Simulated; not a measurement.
Given:

End structure of a constructed model of the (0001) surface of hcp Ru, a layer of Zn in place of the third plane (bottom of the slab: a bare face, its two planes held):

```
CELL_PARAMETERS angstrom
      2.72140     0.00000     0.00000
     -1.36070     2.35680     0.00000
      0.00000     0.00000    26.50000
ATOMIC_POSITIONS crystal
  Ru 0.66667 0.33333 0.30293
  Ru 0.33333 0.66667 0.38393
  Ru 0.66667 0.33333 0.46264
  Zn 0.33333 0.66667 0.54616
  Ru 0.66667 0.33333 0.63034
  Ru 0.33333 0.66667 0.70680
```

Set-up: 6 atoms, 10.4 Å thick at the start with caps and adatoms (thin: gaps and levels are the slab's own); mesh 16x16x1; 0.1 eV smearing; dipole correction on; 2 atoms held, the rest relaxed; start symmetry kept, larger cells not searched; no spin, no spin-orbit, no U. In PBE it is, or lies within 0.01 eV a 1x1 cell of, the lowest of the 2 structures of its composition computed so far; subsurface sites and larger cells were not tried.

Problem. What is the computed work function of the top face (PBE)?

Solution. 4.84 eV
